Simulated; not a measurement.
# TlBiS2: response to strain

The parent structure is TlBiS2 (space group R-3m, No. 166; a = 4.0853 Å, c = 21.6959 Å (hexagonal axes)). Axes: x lies along a and z along c of the hexagonal cell.

Strains are applied to the cell and any free atomic positions relax; under biaxial strain the out-of-plane vector relaxes too.

The values are results of Kohn–Sham DFT with the PBEsol functional, run with PAW and 420 eV plane waves, no spin-orbit coupling, not measurements.

Notes on the quantities. pressure: mean of the normal stresses, compression positive.

```csv
change,band gap,pressure,shortest interatomic distance
base,0.15 eV,-0.1 kbar,2.830 Å
"biaxial strain +0.60 %, plane normal [001], relaxed out of plane",0.13 eV,-3.1 kbar,2.835 Å
"biaxial strain +1.20 %, plane normal [001], relaxed out of plane",0.10 eV,-5.9 kbar,(withheld)
"biaxial strain +1.80 %, plane normal [001], relaxed out of plane",0.07 eV,-8.7 kbar,2.847 Å
"biaxial strain +2.40 %, plane normal [001], relaxed out of plane",zero,(withheld),2.852 Å
"biaxial strain +3.00 %, plane normal [001], relaxed out of plane",zero,-1.4 GPa,2.858 Å
```

Q: Fill in the withheld entries from the trend.

A: 
- biaxial strain +1.20 %, plane normal [001], relaxed out of plane, shortest interatomic distance: 2.841 Å
- biaxial strain +2.40 %, plane normal [001], relaxed out of plane, pressure: -1.1 GPa

Spin-orbit coupling, missing from the scalar runs, can matter with Bi and Tl. Whether these cells are dynamically stable was not tested. The final runs are not spin-polarised. Gaps under 0.05 eV, about the width of the smearing, are given as zero. A zero or small gap of TlBiS2 can be the functional's error rather than a property of the material.
